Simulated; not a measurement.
Functionals compared on the (100) surface of rock-salt TaC, Sc on all Ta sites of the second plane (bottom of the slab: a bare face, its two planes held), in the program (plane waves, PAW). The structure was relaxed with PBE; the other rows are single points on it. Cutoff 420 eV (500 eV for r2SCAN).

Model: 12-atom slab, 11.2 Å thick at the start, 12x12x1 mesh, Fermi-Dirac 0.1 eV, dipole correction, 4 atoms held, the rest relaxed; start symmetry kept, larger cells not searched; no spin, no spin-orbit, no U. In PBE it is, or lies within 0.01 eV a 1x1 cell of, the lowest of the 2 structures of its composition computed so far; larger cells were not tried. These notes are the PBE run's.

| functional | work function of the top face (eV) | rough cost of the single point |
|---|---|---|
| PBE | 3.97 | – |
| RPBE | 3.81 | around 40 core-seconds (rough) |
| r2SCAN | 3.98 | roughly 70 core-seconds |

The program is a quantum-chemistry and plane-wave code.
